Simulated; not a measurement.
Consider interstitial Li in KBr (Fm-3m), charge state +1. The step: several atoms move together, Li the farthest; the atom moves 3.34 Å along (0.00, 0.00, 0.50) of the unit cell; the moving atom starts with neighbours 3 Br at 2.54, Br at 2.56; 4 K at 3.28 Å and ends with 3 Br at 2.54, Br at 2.56; 4 K at 3.28 Å. DFT values are from the program (plane-wave PAW, 420 eV unless said) in a cell of 64 host sites, spin-restricted, static, with no finite-size correction. The charge state is imposed; whether it is stable for some Fermi level was not computed. Sites that were not tried may lie lower. For the PBE band: the saddle point's order was not checked, and it lies on a symmetry element of the cell, where a band can be held.

```csv
Level,Forward barrier (eV),Cost of the band or of the saddle's single point
"CHGNet universal potential (has no charge state), its own band",0.68,-
"PBE, the Γ point alone, band relaxed",0.79,about 8 core-minutes (a rough figure)
"PBE, a 2×2×2 k-point mesh shifted by half a step, same geometries",0.79,around 3 core-minutes (rough)
```

The program is a first-principles code.
